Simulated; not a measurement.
We consider cubic perovskite BaHfO₃, described by r²SCAN (PAW).

Settings: plane-wave cutoff 600 eV, 6×6×6 k mesh, scalar-relativistic PAW data made under PBE.

Computed at the level's own relaxed cell.

```
BaHfO3
1.0
    4.17713     0.00000     0.00000
    0.00000     4.17713     0.00000
    0.00000     0.00000     4.17713
Ba Hf O
1 1 3
Cartesian
  0.00000   0.00000   0.00000
  2.08856   2.08856   2.08856
  2.08856   0.00000   2.08856
  0.00000   2.08856   2.08856
  2.08856   2.08856   0.00000
```

Problem. Give the elastic tensor (Voigt notation, GPa, ions relaxed, in the Cartesian axes of the cell as printed).

Solution. 
```
  340.0    86.4    86.4     0.0     0.0     0.0
   86.4   340.0    86.4     0.0     0.0     0.0
   86.4    86.4   340.0     0.0     0.0     0.0
    0.0     0.0     0.0    99.0     0.0     0.0
    0.0     0.0     0.0     0.0    99.0     0.0
    0.0     0.0     0.0     0.0     0.0    99.0
```

Note: the relaxation could not lower the start's symmetry, so the cell can be a saddle point above a distorted one.

Spin–orbit coupling is not included.

Computed values are for the static lattice.

The program is a quantum-chemistry and plane-wave code.
